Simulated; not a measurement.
Start of a relaxation of (SnSe)6/(AgBr)6 rock salt (001) superlattice on SnSe (SnSe held in this type, which need not be the stable form):

```yaml
crystal:
  lattice:
    - [4.28864, 0.00000, 0.00000]
    - [0.00000, 4.28864, 0.00000]
    - [0.00000, 0.00000, 35.22571]
  atoms:
    - { symbol: Sn, position: [0.00000, 0.00000, 0.00000] }
    - { symbol: Se, position: [0.50000, 0.50000, 0.00000] }
    - { symbol: Sn, position: [0.50000, 0.50000, 0.08599] }
    - { symbol: Se, position: [0.00000, 0.00000, 0.08599] }
    - { symbol: Sn, position: [0.00000, 0.00000, 0.17197] }
    - { symbol: Se, position: [0.50000, 0.50000, 0.17197] }
    - { symbol: Sn, position: [0.50000, 0.50000, 0.25796] }
    - { symbol: Se, position: [0.00000, 0.00000, 0.25796] }
    - { symbol: Sn, position: [0.00000, 0.00000, 0.34395] }
    - { symbol: Se, position: [0.50000, 0.50000, 0.34395] }
    - { symbol: Sn, position: [0.50000, 0.50000, 0.42993] }
    - { symbol: Se, position: [0.00000, 0.00000, 0.42993] }
    - { symbol: Ag, position: [0.00000, 0.00000, 0.51327] }
    - { symbol: Br, position: [0.50000, 0.50000, 0.51327] }
    - { symbol: Ag, position: [0.50000, 0.50000, 0.59395] }
    - { symbol: Br, position: [0.00000, 0.00000, 0.59395] }
    - { symbol: Ag, position: [0.00000, 0.00000, 0.67463] }
    - { symbol: Br, position: [0.50000, 0.50000, 0.67463] }
    - { symbol: Ag, position: [0.50000, 0.50000, 0.75531] }
    - { symbol: Br, position: [0.00000, 0.00000, 0.75531] }
    - { symbol: Ag, position: [0.00000, 0.00000, 0.83599] }
    - { symbol: Br, position: [0.50000, 0.50000, 0.83599] }
    - { symbol: Ag, position: [0.50000, 0.50000, 0.91667] }
    - { symbol: Br, position: [0.00000, 0.00000, 0.91667] }
```

Method: PBE (plane waves to 420 eV, PAW). Scalar-relativistic, without spin–orbit coupling. Its k-point mesh 7×7×1, Fermi–Dirac width 0.01 eV.

Held fixed: cell quantities a, b, angles; free forces relaxed under 0.02 eV/Å.

Problem. What does it relax into, and how much energy is released?

Solution. The energy falls by 0.171 eV, and the end has space group P4/nmm, which the start had and the run cannot lower.

```yaml
crystal:
  lattice:
    - [4.28864, 0.00000, 0.00000]
    - [0.00000, 4.28864, 0.00000]
    - [0.00000, 0.00000, 34.97807]
  atoms:
    - { symbol: Sn, position: [0.00000, 0.00000, 0.00055] }
    - { symbol: Se, position: [0.50000, 0.50000, 0.99749] }
    - { symbol: Sn, position: [0.50000, 0.50000, 0.08395] }
    - { symbol: Se, position: [0.00000, 0.00000, 0.08458] }
    - { symbol: Sn, position: [0.00000, 0.00000, 0.17262] }
    - { symbol: Se, position: [0.50000, 0.50000, 0.17181] }
    - { symbol: Sn, position: [0.50000, 0.50000, 0.25731] }
    - { symbol: Se, position: [0.00000, 0.00000, 0.25812] }
    - { symbol: Sn, position: [0.00000, 0.00000, 0.34599] }
    - { symbol: Se, position: [0.50000, 0.50000, 0.34535] }
    - { symbol: Sn, position: [0.50000, 0.50000, 0.42938] }
    - { symbol: Se, position: [0.00000, 0.00000, 0.43244] }
    - { symbol: Ag, position: [0.00000, 0.00000, 0.51073] }
    - { symbol: Br, position: [0.50000, 0.50000, 0.51772] }
    - { symbol: Ag, position: [0.50000, 0.50000, 0.59648] }
    - { symbol: Br, position: [0.00000, 0.00000, 0.59344] }
    - { symbol: Ag, position: [0.00000, 0.00000, 0.67365] }
    - { symbol: Br, position: [0.50000, 0.50000, 0.67564] }
    - { symbol: Ag, position: [0.50000, 0.50000, 0.75628] }
    - { symbol: Br, position: [0.00000, 0.00000, 0.75429] }
    - { symbol: Ag, position: [0.00000, 0.00000, 0.83346] }
    - { symbol: Br, position: [0.50000, 0.50000, 0.83649] }
    - { symbol: Ag, position: [0.50000, 0.50000, 0.91920] }
    - { symbol: Br, position: [0.00000, 0.00000, 0.91222] }
```
